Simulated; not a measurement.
We consider antifluorite K2S, described by r²SCAN (plane waves, PAW).

Numerical settings: plane-wave cutoff 560 eV, 8×8×8 k mesh, Fermi–Dirac smearing 0.01 eV, scalar-relativistic PAW data made under PBE.

Cell (relaxed at this level):

K2S is taken in the cubic space group Fm-3m (No. 225), the anti-fluorite structure, Pearson symbol cF12. Lattice parameters: a = 7.406 Å, b = 7.406 Å, c = 7.406 Å, α = 90.00°, β = 90.00°, γ = 90.00°. K on 8c has 4 S at 3.207 Å (tetrahedral). S on 4a is coordinated by 8 K at 3.207 Å (cubic). (Neighbours: up to the widest gap in distance over summed covalent radii, below 1.35, at either atom; cation-cation and far metal-metal contacts left out.)
(The calculation used a cell of 3 atoms; values per cell refer to that cell.)

Predict the bulk modulus B0, band gap, smallest direct gap on the k points sampled and pressure derivative B′ of the bulk modulus.


bulk modulus B0: 20.2 GPa
band gap: 2.75 eV (indirect)
smallest direct gap on the k points sampled: 2.95 eV
pressure derivative B′ of the bulk modulus: 4.4

Static lattice: no zero-point or thermal effects.
